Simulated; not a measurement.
Hops of point defects in bcc W, each between lowest sites run for its defect: PBE bands (plane waves to 420 eV, PAW, climbing-image NEB) beside r2SCAN single points (500 eV) at the PBE geometries. Static nuclei, no finite-size correction. The rows are a random draw from the bands that converged and passed our checks of state and shape. Saddle orders were checked for a part of the study's bands only and are not shown. Vacancies start on their lattice site; split forms were not set up. Spin-orbit coupling is left out.

```json
[
 {"Row": "1", "Defect": "interstitial B, charge 0", "Route": "B moves farthest", "Hop (Å)": "1.59", "Cell and PBE mesh": "36 sites, 2×2×3 shifted", "r2SCAN k-points": "same mesh", "PBE barrier x (eV)": "1.69", "r2SCAN barrier y (eV)": "1.76"},
 {"Row": "2", "Defect": "Nb-vacancy pair (Nb on W, W vacant), charge 0", "Route": "Nb changes places with the vacancy (Nb-vacancy distance between ideal sites 2.76 Å throughout)", "Hop (Å)": "2.56", "Cell and PBE mesh": "36 sites, 2×2×3 shifted", "r2SCAN k-points": "same mesh", "PBE barrier x (eV)": "1.11", "r2SCAN barrier y (eV)": "1.17"},
 {"Row": "3", "Defect": "interstitial N, charge 0", "Route": "N moves farthest", "Hop (Å)": "1.59", "Cell and PBE mesh": "36 sites, 2×2×3 shifted", "r2SCAN k-points": "same mesh", "PBE barrier x (eV)": "0.65", "r2SCAN barrier y (eV)": "0.72"},
 {"Row": "4", "Defect": "Au-vacancy pair (Au on W, W vacant), charge 0", "Route": "Au changes places with the vacancy (Au-vacancy distance between ideal sites 2.76 Å throughout)", "Hop (Å)": "1.99", "Cell and PBE mesh": "36 sites, 2×2×3 shifted", "r2SCAN k-points": "same mesh", "PBE barrier x (eV)": "0.58", "r2SCAN barrier y (eV)": "0.67"},
 {"Row": "5", "Defect": "interstitial C, charge 0", "Route": "C moves farthest", "Hop (Å)": "1.59", "Cell and PBE mesh": "36 sites, 2×2×3 shifted", "r2SCAN k-points": "same mesh", "PBE barrier x (eV)": "1.54", "r2SCAN barrier y (eV)": "1.58"},
 {"Row": "6", "Defect": "Ti-vacancy pair (Ti on W, W vacant), charge 0", "Route": "Ti changes places with the vacancy (Ti-vacancy distance between ideal sites 2.76 Å throughout)", "Hop (Å)": "2.56", "Cell and PBE mesh": "36 sites, 2×2×3 shifted", "r2SCAN k-points": "same mesh", "PBE barrier x (eV)": "1.02", "r2SCAN barrier y (eV)": "1.06"},
 {"Row": "7", "Defect": "Pt-vacancy pair (Pt on W, W vacant), charge 0", "Route": "Pt changes places with the vacancy (Pt-vacancy distance between ideal sites 2.76 Å throughout)", "Hop (Å)": "2.36", "Cell and PBE mesh": "36 sites, 2×2×3 shifted", "r2SCAN k-points": "same mesh", "PBE barrier x (eV)": "0.81", "r2SCAN barrier y (eV)": "?"}
]
```

Question: Fit a straight line y = a x + b to rows 1 to 6, predict row 7, and compare with the computed value.

Answer: Means: x̄ = 1.098, ȳ = 1.160 eV. Sums: Sxx = 1.021, Sxy = 1.000 eV². So a = Sxy/Sxx = 0.979 and b = ȳ − a x̄ = 0.085 eV, with a scatter of 0.02 eV about the line. Row 7: 0.979 × 0.81 + 0.085 ≈ 0.88 eV. The computed r2SCAN value is 0.97 eV, +0.09 eV from the line, beyond the scatter. The line only summarises these rows of one host.
